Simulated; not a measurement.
Mg2Sn: biaxial strain −1.38 %, plane normal [001], relaxed out of plane

The parent structure is Mg2Sn (space group Fm-3m, No. 225; a = 6.818 Å; relaxed with 0.1 eV smearing). Axes: x, y, z lie along the cube axes.

The change: biaxial strain −1.38 %, plane normal [001], relaxed out of plane (Cartesian); in-plane vectors clamped, the third vector and the atoms free.

Computed with DFT with PBE, PAW potentials and a 420 eV plane-wave cutoff, without spin-orbit coupling, earlier PAW set. k-mesh 15×15×15 (Γ-centred); smearing 0.1 eV (Fermi–Dirac).

Volume per atom: 25.94 Å³ (base 26.41 Å³)
Space group: I4/mmm (No. 139) (base Fm-3m (No. 225))
Shortest interatomic distance: 2.935 Å (base 2.952 Å)
Energy relative to the base (free energy F): +2.5 meV/atom
Pressure (mean of the normal stresses, compression positive): 0.7 GPa (base 0.0 GPa)
Band gap: zero (base zero)
Out-of-plane strain: +1.01 %
Ratio −ε⊥/ε∥: 0.73
Mean in-plane stress (compression positive): +1.1 GPa

No phonon test of stability was made.
